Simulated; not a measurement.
Consider NaNbO$_{3}$ in the cubic perovskite structure (space group Pm-3m, No. 221; a = 3.9483 Å; a model cell). Axes: x, y, z lie along the cube axes.

Calculations: plane-wave PAW DFT at the r2SCAN level (unnamed code 500 eV), spin-orbit coupling left out.

Base values:

```
Quantity    Value
--------  -------
Band gap  2.09 eV
```

Perturbation: biaxial strain −2.18 %, plane normal [001], relaxed out of plane (Cartesian); in-plane vectors clamped, the third vector and the atoms free.

Q: What does the calculation give for the band gap after the change?

A: The band gap rises by 0.08 eV to 2.17 eV.

Q: Estimate the effect on the ratio −ε⊥/ε∥.

A: The ratio −ε⊥/ε∥ comes out as 0.37.

Stability against distortions was not tested. Many cubic perovskites are stable only at high temperature; tilts and polar distortions were not tested.
